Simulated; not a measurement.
Input:

Host crystal: cubic SrTiO3, with a band gap (PBE, scalar-relativistic without spin-orbit coupling).

End structure of Cu on the 1x1 (100) surface of cubic SrTiO3 (a phase of room or higher temperature, not the 0 K ground state) (cut with top plane 2 O + Ti), one in a 1x1 cell, started at the site 'hollow O-O-Ti':

```xyz
14
Lattice="3.9368 0.0000 0.0000 0.0000 3.9368 0.0000 0.0000 0.0000 27.0000" Properties=species:S:1:pos:R:3 pbc="T T T"
O      0.0000     1.9684     9.5853
O      1.9684     0.0000     9.5853
Ti     1.9684     1.9684     9.6748
O      1.9684     1.9684    11.5228
Sr     0.0000     0.0000    11.4058
O      0.0006     1.9732    13.5492
O      1.9732     0.0006    13.5492
Ti     1.9753     1.9753    13.4820
O      1.9552     1.9552    15.5589
Sr     0.0170     0.0170    15.3285
O     -0.0006     2.0063    17.5853
O      2.0063    -0.0006    17.5853
Ti     2.0283     2.0283    17.4060
Cu     0.2261     0.2261    18.6548
```

Model: 14-atom slab, 7.8 Å thick at the start under the adsorbate (thin: gaps and levels are the slab's own), 6x6x1 mesh, Fermi-Dirac 0.01 eV, dipole correction, 5 atoms held, the rest relaxed; held to the start's symmetry, so lower structures may exist; spin-polarised, ending with about 0.3 μB a cell, a value that depends on the mesh; orders that need a larger cell were not tried, no spin-orbit, no U, no dispersion correction. The slab shows no gap over 0.04 eV on its mesh. At the end the Cu atom's nearest neighbours are 2 O at 2.09 Å; the nearest Ti is 2.84 Å away. In PBE it is, or lies within 0.03 eV of, the lowest of the starts that converged.

A negative adsorption energy means that the adsorbate is more stable on the surface than in its reference.

Question: Predict the adsorption energy against an atom of fcc Cu from PBE run with an electronic-structure code.

Answer: 2.14 eV

Question: Estimate the change of the step from the bottom to the top vacuum level, against the clean slab that PBE returns for this input.

Answer: -0.32 eV
